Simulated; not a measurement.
Base system: KI in the rock salt structure (space group Fm-3m, No. 225; a = 7.182 Å). Axes: x, y, z lie along the cube axes.

Level of theory: PBE, PAW, cutoff 420 eV, scalar-relativistic without spin-orbit coupling.

Base values:

| Property | Value |
|---|---|
| Electron mass | 0.34 mₑ (at Γ) |
| Valley order | Γ 3.86 eV; X along ⟨100⟩ 5.02 eV |
| Shortest interatomic distance | 3.591 Å |

Now apply this change: biaxial strain +3.00 %, plane normal [001], relaxed out of plane (Cartesian); in-plane vectors clamped, the third vector and the atoms free.

Question: How does this affect the electron mass?

Answer: The electron mass goes from 0.34 mₑ (at Γ) to 0.36 mₑ out of plane, 0.34 mₑ in plane (at Γ).

Question: What happens to the valley order?

Answer: The valley order (the lowest conduction-band minima on the path, energy above the VBM, named in the base's zone) becomes Γ 3.75 eV; X along [001] 5.06 eV; X along [100] 5.09 eV (base: Γ 3.86 eV; X along ⟨100⟩ 5.02 eV).

Question: Predict the new shortest interatomic distance.

Answer: The shortest interatomic distance shrinks by 0.0336 Å to 3.558 Å.

Question: How does this affect the energy relative to the base?

Answer: The energy goes up by 6.1 meV/atom.

Question: What does the calculation give for the in-plane stress after the change?

Answer: The mean in-plane stress (compression positive) comes out as -0.6 GPa.

Spin-orbit coupling, missing from the scalar runs, can matter with I. The levels and masses belong to the bands next to the band gap. Masses are band curvatures over ±0.01 Å⁻¹ around the edge. No phonon test of stability was made.
